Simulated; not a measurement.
## Response to strain in MoSi2

Base system: MoSi₂ (space group I4/mmm, No. 139; a = 3.190 Å, c = 7.823 Å; relaxed with 0.1 eV smearing). Axes: x, y, z lie along a, b, c of the conventional cell.

Strains are applied to the cell and any free atomic positions relax; under biaxial strain the out-of-plane vector relaxes too; under stress the whole cell relaxes.

Levels (PAW, earlier PAW set): PBEsol (420 eV, no SOC); r2SCAN (500 eV, spin-orbit coupling left out); PBEsol+SOC (420 eV, noncollinear with spin-orbit coupling).

Pressures by level, all at the geometries relaxed with PBEsol:

| case | PBEsol | r2SCAN | PBEsol+SOC |
|---|---|---|---|
| base | 0.0 GPa | 1.5 GPa | 0.0 GPa |
| biaxial strain −2.32 %, plane normal [001], relaxed out of plane | 8.4 GPa | [?] | 8.4 GPa |
| biaxial strain +0.97 %, plane normal [001], relaxed out of plane | -3.1 GPa | -1.7 GPa | -3.1 GPa |
| uniaxial strain ε_yy = +0.90 % | -1.9 GPa | [?] | -1.8 GPa |
| uniaxial strain ε_zz = +2.72 % | -5.8 GPa | [?] | -5.8 GPa |
| uniaxial stress, 1 GPa tension along x | -0.3 GPa | 1.1 GPa | -0.3 GPa |

### Question
Some entries are withheld; estimate them.

### Answer

- biaxial strain −2.32 %, plane normal [001], relaxed out of plane, r2SCAN: 10.0 GPa
- uniaxial strain ε_yy = +0.90 %, r2SCAN: -0.4 GPa
- uniaxial strain ε_zz = +2.72 %, r2SCAN: -4.5 GPa

Single points use the geometry relaxed with PBEsol. Their cutoffs differ, which shifts pressures a little. Differences between runs with and without spin-orbit coupling are approximate. Stability under load was not tested beyond the relaxation. The runs without spin-orbit coupling are not spin-polarised.
